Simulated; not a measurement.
The parent structure is Ru in the diamond structure (space group Fd-3m, No. 227; a = 5.456 Å; a hypothetical phase, not in the database extracts checked; relaxed with 0.1 eV smearing).

Structures relaxed with Kohn–Sham DFT with the PBE functional, run with PAW and 420 eV plane waves, no spin-orbit coupling.

Base:

Simulated powder pattern, Cu Kα1, λ = 1.54056 Å (kinematic, ideal powder, no thermal factors, no anomalous dispersion; the 10 strongest lines at most, above 2 %, up to 2θ = 90°):

```json
[
 {"2θ (°)": "28.31", "I/Imax (%)": "100", "hkl": "(111)"},
 {"2θ (°)": "47.07", "I/Imax (%)": "71", "hkl": "(220)"},
 {"2θ (°)": "55.84", "I/Imax (%)": "42", "hkl": "(311)"},
 {"2θ (°)": "68.77", "I/Imax (%)": "11", "hkl": "(400)"},
 {"2θ (°)": "75.96", "I/Imax (%)": "16", "hkl": "(331)"},
 {"2θ (°)": "87.52", "I/Imax (%)": "24", "hkl": "(422)"}
]
```

Perturbation: the cell is scaled by 0.9885 in all directions, atoms relaxed at fixed cell.

Q: Predict the new powder pattern.

A: 
Simulated powder pattern, Cu Kα1, λ = 1.54056 Å (kinematic, ideal powder, no thermal factors, no anomalous dispersion; the 10 strongest lines at most, above 2 %, up to 2θ = 90°):

```tsv
2θ (°)	I/Imax (%)	hkl
28.65	100	(111)
47.65	71	(220)
56.55	41	(311)
69.68	11	(400)
77.01	16	(331)
88.81	24	(422)
```

The indices refer to the base's conventional cell; one index is shown for lines that coincide.

The cells carry an imposed strain or load. Whether these cells are dynamically stable was not tested. All final runs are without spin polarisation.
